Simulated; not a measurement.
```
CELL_PARAMETERS angstrom
      4.60520     0.00000     0.00000
     -2.30260     3.98822     0.00000
      0.00000     0.00000    30.03327
ATOMIC_POSITIONS crystal
  Mg 0.00000 0.00000 0.00003
  Te 0.00000 0.00000 0.09393
  Mg 0.66667 0.33333 0.12481
  Te 0.66667 0.33333 0.21874
  Mg 0.33333 0.66667 0.24988
  Te 0.33333 0.66667 0.34380
  Mg 0.00000 0.00000 0.37507
  Te 0.00000 0.00000 0.46897
  Mg 0.33333 0.66667 0.50000
  Te 0.33333 0.66667 0.59391
  Mg 0.00000 0.00000 0.62496
  Te 0.00000 0.00000 0.71888
  Mg 0.33333 0.66667 0.74976
  Te 0.33333 0.66667 0.84370
  Mg 0.66667 0.33333 0.87483
  Te 0.66667 0.33333 0.96875
```

Level of theory: PBE (plane waves to 420 eV, PAW). Scalar-relativistic, without spin–orbit coupling; with elements this heavy it can move edges by tenths of an eV. Its k-point mesh 9×9×2, Fermi–Dirac width 0.01 eV.

Problem. Which polytype is this, and how does it compare with the cubic form?

Solution. MgTe 8H (hcchhhcc), stacking ACBABABC, hexagonality 50 %, space group P3m1 (a stacking that need not occur in nature); -0.5 meV/atom against 3C, layer spacing over a = 0.8152 (ideal 0.8165).
